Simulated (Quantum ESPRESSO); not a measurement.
Output of a Quantum ESPRESSO run (abridged):

```
     Message from routine setup:
     using ibrav=0 with symmetry is DISCOURAGED, use correct ibrav instead
     G-vector sticks info
     --------------------
     sticks:   dense  smooth     PW     G-vecs:    dense   smooth      PW
     Sum        4753    4753   1285               216255   216255   30467

     bravais-lattice index     =            0
     lattice parameter (alat)  =      13.8369  a.u.
     unit-cell volume          =    1873.2738 (a.u.)^3
     number of atoms/cell      =           22
     number of atomic types    =            3
     number of electrons       =       208.00
     number of Kohn-Sham states=          125
     kinetic-energy cutoff     =      90.0000  Ry
     charge density cutoff     =     360.0000  Ry
     scf convergence threshold =      1.0E-10
     mixing beta               =       0.5000
     number of iterations used =            8  plain     mixing
     Exchange-correlation= SLA  PW   NOGX NOGC
                           (   1   4   0   0   0   0   0)

     crystal axes: (cart. coord. in units of alat)
               a(1) = (   0.000000   0.707107   0.707107 )
               a(2) = (   0.707107   0.000000   0.707107 )
               a(3) = (   0.707107   0.707107   0.000000 )

     reciprocal axes: (cart. coord. in units 2 pi/alat)
               b(1) = ( -0.707107  0.707107  0.707107 )
               b(2) = (  0.707107 -0.707107  0.707107 )
               b(3) = (  0.707107  0.707107 -0.707107 )

     ./Bi.upf
     Pseudo is Norm-conserving + core correction, Zval = 15.0
     Using radial grid of 1456 points,  8 beta functions with:

     ./Ru.upf
     Pseudo is Norm-conserving + core correction, Zval = 16.0
     Using radial grid of 1548 points,  6 beta functions with:

     ./O.upf
     Pseudo is Norm-conserving + core correction, Zval =  6.0
     Using radial grid of  926 points,  5 beta functions with:

     atomic species   valence    mass     pseudopotential
   [... lines left out ...]
        17        O      tau(  17) = (   0.3535534   0.3535534   0.6417277  )
        18        O      tau(  18) = (   0.7071068   1.1260393   0.7071068  )
        19        O      tau(  19) = (   0.0653791   0.3535534   0.3535534  )
        20        O      tau(  20) = (   0.7071068   0.7071068   0.2881743  )
        21        O      tau(  21) = (   0.6417277   0.3535534   0.3535534  )
        22        O      tau(  22) = (   0.7071068   0.7071068   1.1260393  )

     number of k points=     6  Marzari-Vanderbilt smearing, width (Ry)=  0.0073
                       cart. coord. in units 2pi/alat
        k(    1) = (   0.1178511   0.1178511   0.1178511), wk =   0.1481481
        k(    2) = (  -0.3535534  -0.3535534   0.5892557), wk =   0.4444444
        k(    3) = (  -0.1178511  -0.1178511   0.3535534), wk =   0.4444444
        k(    4) = (  -0.8249579   0.1178511   0.1178511), wk =   0.4444444
        k(    5) = (  -0.5892557   0.3535534  -0.1178511), wk =   0.4444444
        k(    6) = (  -0.3535534  -0.3535534  -0.3535534), wk =   0.0740741

     Dense  grid:   216255 G-vectors     FFT dimensions: (  96,  96,  96)

     Initial potential from superposition of free atoms

     starting charge     207.9950, renormalised to     208.0000
     Self-consistent Calculation

     iteration #  1     ecut=    90.00 Ry     beta= 0.50
     Davidson diagonalization with overlap
     ethr =  1.00E-02,  avg # of iterations =  2.0

     total energy              =   -1920.48925381 Ry
     estimated scf accuracy    <       8.80484896 Ry

     iteration #  2     ecut=    90.00 Ry     beta= 0.50
     Davidson diagonalization with overlap
     ethr =  4.23E-03,  avg # of iterations =  2.8

     total energy              =   -1921.03540130 Ry
     estimated scf accuracy    <      18.78186651 Ry

     iteration #  3     ecut=    90.00 Ry     beta= 0.50
     Davidson diagonalization with overlap
     ethr =  4.23E-03,  avg # of iterations =  2.0

     total energy              =   -1924.06985064 Ry
     estimated scf accuracy    <       2.21158653 Ry

   [... 8 blocks of this kind left out ...]

     iteration # 12     ecut=    90.00 Ry     beta= 0.50
     Davidson diagonalization with overlap
     ethr =  2.81E-12,  avg # of iterations =  4.3

     total energy              =   -1924.32775975 Ry
     estimated scf accuracy    <          1.6E-09 Ry

     iteration # 13     ecut=    90.00 Ry     beta= 0.50
     Davidson diagonalization with overlap
     ethr =  7.77E-13,  avg # of iterations =  2.0
     End of self-consistent calculation

          k = 0.1179 0.1179 0.1179 ( 26983 PWs)   bands (ev):

   -60.9671 -60.9653 -60.9652 -60.9652 -31.1354 -31.1354 -31.1302 -31.1296
   -31.1296 -31.1104 -31.1104 -31.1090 -30.8411 -30.8052 -30.8032 -30.8032
   -11.3699 -10.8614 -10.8452 -10.8452 -10.8391 -10.8391 -10.8045 -10.8004
   -10.8004 -10.7682 -10.7536 -10.7536 -10.7514 -10.7514 -10.7446 -10.7446
   -10.7426 -10.6969 -10.6969 -10.6886  -7.4663  -6.8728  -6.2345  -6.1944
    -6.1944  -5.9077  -5.8096  -5.8096  -5.7720  -5.7720  -5.6038  -5.6038
    -5.5432  -5.2447   0.9023   0.9023   0.9514   2.5603   5.1135   5.1135
     5.2674   5.3038   5.3038   5.4092   5.5678   5.6899   5.6899   6.4754
     6.4754   6.7282   6.9711   6.9711   7.0231   7.0412   7.3409   7.5590
     7.5590   7.7342   7.7342   7.9288   7.9288   7.9493   8.1612   8.2601
     8.2601   8.5845   8.5845   8.7767   8.9758   8.9894   8.9894   9.1092
     9.2251   9.2251   9.4603   9.5349   9.5349   9.7119   9.9428   9.9428
    11.2016  11.2016  11.5446  11.5446  11.6104  11.9090  12.0280  12.0280
    12.5478  13.2513  13.2513  13.3341  14.1074  14.6210  14.6210  14.9381
    14.9657  14.9657  15.4144  15.4144  15.6283  15.6381  15.6381  16.7703
    16.7757  16.7757  16.9495  16.9495  17.1624

          k =-0.3536-0.3536 0.5893 ( 26991 PWs)   bands (ev):

   -60.9667 -60.9657 -60.9652 -60.9652 -31.1337 -31.1330 -31.1303 -31.1263
   -31.1232 -31.1178 -31.1146 -31.1102 -30.8331 -30.8135 -30.8036 -30.8034
   -11.2623 -10.9692 -10.8383 -10.8339 -10.8186 -10.8104 -10.8098 -10.7877
   -10.7856 -10.7766 -10.7623 -10.7610 -10.7566 -10.7504 -10.7498 -10.7486
   -10.7436 -10.7343 -10.7196 -10.6955  -7.1883  -6.9314  -6.4990  -6.2543
    -6.1899  -5.9429  -5.8366  -5.8281  -5.7824  -5.7081  -5.6044  -5.5365
    -5.4845  -5.3152   0.9663   1.0123   1.3187   2.2459   5.0366   5.0801
     5.2363   5.3451   5.4404   5.4427   5.9406   5.9664   6.1077   6.2081
     6.2739   6.4350   6.5068   6.6104   6.7881   6.9219   7.2500   7.2738
     7.4175   7.4406   7.4611   7.5801   7.7298   7.9666   8.2853   8.4645
   [... lines left out ...]
     the Fermi energy is    12.1689 ev
!    total energy              =   -1924.32775975 Ry
   [... lines left out ...]
     atom   10 type  3   force =     0.00000000    0.00000000    0.00000000
     atom   11 type  3   force =     0.00000000    0.01249925   -0.00000000
     atom   12 type  3   force =    -0.01249925    0.00000000    0.00000000
     atom   13 type  3   force =     0.00000000   -0.01249925   -0.00000000
     atom   14 type  3   force =     0.01249925    0.00000000    0.00000000
     atom   15 type  3   force =    -0.00000000    0.00000000    0.01249925
     atom   16 type  3   force =     0.00000000   -0.01249925    0.00000000
     atom   17 type  3   force =     0.00000000   -0.00000000   -0.01249925
     atom   18 type  3   force =     0.00000000    0.01249925    0.00000000
     atom   19 type  3   force =     0.01249925    0.00000000    0.00000000
     atom   20 type  3   force =     0.00000000    0.00000000   -0.01249925
     atom   21 type  3   force =    -0.01249925   -0.00000000    0.00000000
     atom   22 type  3   force =     0.00000000    0.00000000    0.01249925

     Total force =     0.043299     Total SCF correction =     0.000027

          total   stress  (Ry/bohr**3)                   (kbar)     P=     -115.85
  -0.00078750   0.00000000  -0.00000000         -115.85        0.00       -0.00
   0.00000000  -0.00078750  -0.00000000            0.00     -115.85       -0.00
  -0.00000000  -0.00000000  -0.00078750           -0.00       -0.00     -115.85

   JOB DONE.
```

Problem. What input produced this log?

Solution. Other spellings and defaults could give the same log, and not every line can be read from it. The input that was run (DFT, LDA (PW92), plane waves, PseudoDojo standard norm-conserving (LDA) pseudopotentials):

```fortran
&CONTROL
 calculation = 'scf',
 prefix = 'bi2ru2o7',
 outdir = './tmp',
 pseudo_dir = './',
 tprnfor = .true.,
 tstress = .true.,
/
&SYSTEM
 ibrav = 0,
 nat = 22,
 ntyp = 3,
 ecutwfc = 90,
 occupations = 'smearing',
 smearing = 'cold',
 degauss = 0.0073499,
/
&ELECTRONS
 conv_thr = 1.0d-10,
 mixing_beta = 0.5,
/
ATOMIC_SPECIES
Bi   208.9804  Bi.upf
Ru   101.0700  Ru.upf
O     15.9990  O.upf
ATOMIC_POSITIONS {crystal}
Bi    0.625000000    0.625000000    0.125000000
Bi    0.625000000    0.125000000    0.625000000
Bi    0.625000000    0.625000000    0.625000000
Bi    0.125000000    0.625000000    0.625000000
Ru    0.125000000    0.125000000    0.625000000
Ru    0.125000000    0.625000000    0.125000000
Ru    0.125000000    0.125000000    0.125000000
Ru    0.625000000    0.125000000    0.125000000
O     0.750000000    0.750000000    0.750000000
O     0.500000000    0.500000000    0.500000000
O     0.046230000    0.453770000    0.046230000
O     0.796230000    0.203770000    0.203770000
O     0.453770000    0.046230000    0.453770000
O     0.203770000    0.796230000    0.796230000
O     0.046230000    0.046230000    0.453770000
O     0.203770000    0.796230000    0.203770000
O     0.453770000    0.453770000    0.046230000
O     0.796230000    0.203770000    0.796230000
O     0.453770000    0.046230000    0.046230000
O     0.203770000    0.203770000    0.796230000
O     0.046230000    0.453770000    0.453770000
O     0.796230000    0.796230000    0.203770000
K_POINTS {automatic}
3 3 3  1 1 1
CELL_PARAMETERS {angstrom}
   0.000000000     5.177557000     5.177557000
   5.177557000     0.000000000     5.177557000
   5.177557000     5.177557000     0.000000000
```

The starting cell comes from a database of computed structures (which also holds hypothetical and non-ambient phases and stackings), without a prior relaxation at this level. Its lattice was rescaled by a random factor within 2.5 % of one. Spin polarisation is off. With a pressure of about -12 GPa the cell is away from its equilibrium volume at this level.
